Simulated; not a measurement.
This concerns the strain energy of NaCl, cell A over cell B. The value is E(A) − E(B), in meV per atom.

A: NaCl (rock salt, Fm-3m), 2 atoms in the cell, strained: lattice held at the given values; this is a structure built by hand that this text hasn't matched to a measured one, k-point mesh 7×7×7 on the run's own vectors.
```
NaCl
1.0
    5.18469     0.00000     0.00000
    2.59235     4.49007     0.00000
    2.59235     1.49669     4.23328
Na Cl
1 1
Direct
  0.00000   0.00000   0.00000
  0.50000   0.50000   0.50000
```

B: NaCl (rock salt, Fm-3m), 2 atoms in the cell, k-point mesh 10×10×10 on the run's own vectors.
```
CELL_PARAMETERS angstrom
      0.00000     2.78852     2.78852
      2.78852     0.00000     2.78852
      2.78852     2.78852     0.00000
ATOMIC_POSITIONS crystal
  Na 0.00000 0.00000 0.00000
  Cl 0.50000 0.50000 0.50000
```

Computed with an electronic-structure code (plane waves, PAW), its PAW set soft_1, cutoff 420 eV, 500 eV for r2SCAN. The structures are at rest with PBE+D3(BJ), within the held lattices; other levels are single points on them. HSE06 runs on coarser k-point meshes, mended by the PBE difference between the two meshes. Neutral cells; Fermi-Dirac smearing of at most 0.05 eV in the solids, energies taken to zero width. The lattices are those relaxed with PBE+D3(BJ) or held as stated, so at other levels the solids can be strained, which adds to the spread. A dispersion term (D3(BJ), or D4 for r2SCAN) was computed beside these levels and is taken off wherever the name lacks it. Space groups of crystals are read within 0.01 Å. Static lattices, no vibrational contributions. No phonons were computed, so the higher form may be unstable once its symmetry is let go.

### Question
Predict the value from HSE06.

### Answer
563 meV/atom for A less B, so NaCl (rock salt, Fm-3m) (B) lies lower.

### Question
How does the value move with the functional?

### Answer
```tsv
Level	value (meV/atom)	less HSE06
PBE	524	-39
r2SCAN	622	59
```

The levels shown span 98 meV/atom, from PBE (524) to r2SCAN (622).

The program is a code for electronic structure.
